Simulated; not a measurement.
Take SrZrO$_{3}$ in the cubic perovskite structure (space group Pm-3m, No. 221; a = 4.130 Å) as the base.

Structures relaxed with PBEsol, PAW, 420 eV (spin-orbit coupling left out).

Base:

Simulated powder pattern, Cu Kα1, λ = 1.54056 Å (kinematic, ideal powder, no thermal factors, no anomalous dispersion; the 14 strongest lines at most, above 2 %, up to 2θ = 90°):

```tsv
2θ (°)	I/Imax (%)	hkl
21.50	2.4	(100)
30.59	100	(110)
37.69	2.9	(111)
43.80	36	(200)
54.37	40	(211)
63.68	21	(220)
72.29	17	(310)
80.50	7.1	(222)
88.51	22	(321)
```

Modification: full substitution Zr → Hf, then cell and atoms are relaxed.

After the change:

Simulated powder pattern, Cu Kα1, λ = 1.54056 Å (kinematic, ideal powder, no thermal factors, no anomalous dispersion; the 14 strongest lines at most, above 2 %, up to 2θ = 90°):

```json
[
 {"2θ (°)": "21.63", "I/Imax (%)": "22", "hkl": "(100)"},
 {"2θ (°)": "30.77", "I/Imax (%)": "100", "hkl": "(110)"},
 {"2θ (°)": "44.08", "I/Imax (%)": "30", "hkl": "(200)"},
 {"2θ (°)": "49.61", "I/Imax (%)": "10", "hkl": "(210)"},
 {"2θ (°)": "54.72", "I/Imax (%)": "42", "hkl": "(211)"},
 {"2θ (°)": "64.10", "I/Imax (%)": "19", "hkl": "(220)"},
 {"2θ (°)": "68.50", "I/Imax (%)": "4.8", "hkl": "(221)"},
 {"2θ (°)": "72.78", "I/Imax (%)": "18", "hkl": "(310)"},
 {"2θ (°)": "81.07", "I/Imax (%)": "6.3", "hkl": "(222)"},
 {"2θ (°)": "85.13", "I/Imax (%)": "2.2", "hkl": "(320)"},
 {"2θ (°)": "89.17", "I/Imax (%)": "23", "hkl": "(321)"}
]
```

The indices refer to each structure's own conventional cell; one index is shown for lines that coincide.

Stability against distortions was not tested. Many cubic perovskites are stable only at high temperature; tilts and polar distortions were not tested.
